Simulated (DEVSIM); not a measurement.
System: double heterostructure, Ge between p- and n-type Si, at 300 K.

| layer (left to right) | material | thickness (μm) | Nd (cm⁻³) | Na (cm⁻³) | τn (s) | τp (s) |
|---|---|---|---|---|---|---|
| 1 | Si | 0.850 | 3.5e17 | - | 4.9e-6 | 4.9e-6 |
| 2 | Ge | 1.10 | - | 3.8e15 | 4.9e-6 | 4.9e-6 |
| 3 | Si | 0.260 | - | 1.2e18 | 4.9e-6 | 4.9e-6 |

Left contact: ohmic. Right contact: ohmic. Voltage is applied to the left contact. Recombination: SRH at mid-gap, radiative. Mobility is μmin + (μ − μmin)/(1 + (N/Nref)^α).

This is a model device: material constants are rounded textbook-type values typed into the input, and sizes, dopings and lifetimes were drawn at random. Values at 300 K.

```tsv
parameter	Si	Ge
gap (eV)	1.124	0.664
affinity (eV)	4.05	4
permittivity	11.7	16
Nc (cm⁻³)	2.86e19	1.04e19
Nv (cm⁻³)	3.1e19	6e18
μn (cm²/Vs)	1417	3900
μp (cm²/Vs)	470	1900
μn,min	52	150
μp,min	45	100
Nref,n	9.7e16	2.6e17
Nref,p	2.2e17	4e17
αn	0.68	0.56
αp	0.72	0.6
B (cm³/s)	4.7e-15	6.4e-14
```

Model (solved in DEVSIM): 1D drift-diffusion, Boltzmann statistics, complete ionisation; no tunnelling, impact ionisation, image-force lowering or self-heating. Band offsets follow the typed affinities; no thermionic-emission limit at abrupt steps, no polarisation charge.

### Question
Tabulate band edges, carrier densities and field at -0.65 V on the left contact.

### Answer
Energies count from the Fermi level of the right contact; mesh points crowd at the junctions.

| x (μm) | Ec (eV) | Ev (eV) | n (cm⁻³) | p (cm⁻³) | field (V/cm) |
|---|---|---|---|---|---|
| 0.000 | 0.764 | -0.360 | 3.5e17 | 330 | ≈ 0 |
| 0.009582 | 0.764 | -0.360 | 3.5e17 | 5.0e10 | ≈ 0 |
| 0.03983 | 0.764 | -0.360 | 3.5e17 | 2.1e11 | ≈ 0 |
| 0.1280 | 0.764 | -0.360 | 3.5e17 | 6.6e11 | ≈ 0 |
| 0.5174 | 0.764 | -0.360 | 3.5e17 | 2.7e12 | ≈ 0 |
| 0.7458 | 0.764 | -0.360 | 3.5e17 | 3.9e12 | ≈ 0 |
| 0.8182 | 0.763 | -0.361 | 3.6e17 | 4.2e12 | -750 |
| 0.8463 | 0.726 | -0.398 | 1.5e18 | 1.0e12 | -72000 |
| 0.8534 | 0.695 | 0.031 | 1.8e18 | 3.3e18 | -36000 |
| 0.8696 | 0.687 | 0.023 | 2.5e18 | 2.5e18 | -20 |
| 0.9180 | 0.687 | 0.023 | 2.5e18 | 2.5e18 | ≈ 0 |
| 1.171 | 0.687 | 0.023 | 2.5e18 | 2.5e18 | ≈ 0 |
| 1.627 | 0.687 | 0.023 | 2.5e18 | 2.5e18 | ≈ 0 |
| 1.845 | 0.687 | 0.023 | 2.5e18 | 2.5e18 | ≈ 0 |
| 1.930 | 0.687 | 0.023 | 2.5e18 | 2.5e18 | 24 |
| 1.947 | 0.697 | 0.033 | 1.7e18 | 3.7e18 | 48000 |
| 1.953 | 0.800 | -0.324 | 8.5e16 | 1.1e14 | 280000 |
| 1.970 | 1.029 | -0.095 | 1.2e13 | 7.9e17 | 27000 |
| 2.048 | 1.040 | -0.084 | 5.4e12 | 1.2e18 | ≈ 0 |
| 2.154 | 1.040 | -0.084 | 1.9e12 | 1.2e18 | ≈ 0 |
| 2.195 | 1.040 | -0.084 | 5.2e11 | 1.2e18 | ≈ 0 |
| 2.210 | 1.040 | -0.084 | < 1e2 | 1.2e18 | ≈ 0 |
